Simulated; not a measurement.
# SiC: response to strain

Start from SiC (space group P6_3mc, No. 186).

```yaml
crystal:
  lattice:
    - [3.09415, 0.00000, 0.00000]
    - [-1.54707, 2.67961, 0.00000]
    - [0.00000, 0.00000, 10.12926]
  atoms:
    - { symbol: Si, position: [0.00000, 0.00000, 0.50031] }
    - { symbol: Si, position: [0.00000, 0.00000, 0.00031] }
    - { symbol: Si, position: [0.33333, 0.66667, 0.25025] }
    - { symbol: Si, position: [0.66667, 0.33333, 0.75025] }
    - { symbol: C, position: [0.00000, 0.00000, 0.31285] }
    - { symbol: C, position: [0.00000, 0.00000, 0.81285] }
    - { symbol: C, position: [0.33333, 0.66667, 0.06221] }
    - { symbol: C, position: [0.66667, 0.33333, 0.56221] }
```

Strains are applied to the cell and any free atomic positions relax.

The values are results of PBE, without spin-orbit coupling, not measurements.

| variant | smallest direct gap | width of the top valence band | shortest interatomic distance |
|---|---|---|---|
| base | 3.34 eV | 2.42 eV | 189.3 pm |
| isotropic strain −3.00 % | 3.38 eV | 2.56 eV | 183.6 pm |
| isotropic strain −2.25 % | … | 2.53 eV | 185.1 pm |
| isotropic strain −1.50 % | 3.36 eV | 2.49 eV | 186.5 pm |
| isotropic strain −0.75 % | … | 2.46 eV | 187.9 pm |

Q: Some entries are withheld; estimate them.

A: 
- isotropic strain −2.25 %, smallest direct gap: 3.37 eV
- isotropic strain −0.75 %, smallest direct gap: 3.35 eV

No phonon test of stability was made.
